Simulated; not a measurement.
Functionals compared on the (110) surface of rock-salt ZrC in its 1x1 cell (cut with top plane C + Zr, bottom plane C + Zr), outermost plane spacing 1.66 Å in the ideal cut, in the program (plane waves, PAW). The structure was relaxed with PBE; the other rows are single points on it, each with its references at the same level. Cutoff 420 eV (500 eV for r2SCAN).

Model: 14-atom slab, C7Zr7, 10.0 Å thick at the start (thin: gaps and levels are the slab's own), 11x8x1 mesh, Fermi-Dirac 0.1 eV, dipole correction, all atoms relaxed; start symmetry kept, larger cells not searched; no spin, no spin-orbit, no U. These notes are the PBE run's.

```csv
functional,surface energy (J/m²),work function of the top face (eV),rough cost of the single point
PBE,3.23,3.43,–
LDA,3.64,3.77,roughly 80 core-seconds
PBEsol,3.50,3.50,around 90 core-seconds (rough)
RPBE,3.03,3.26,around 90 core-seconds (rough)
r2SCAN,…,…,very roughly 2.5 core-minutes
```

What belongs in the gaps?


- r2SCAN, surface energy (J/m²): 3.47
- r2SCAN, work function of the top face (eV): 3.44

The program is a first-principles code.
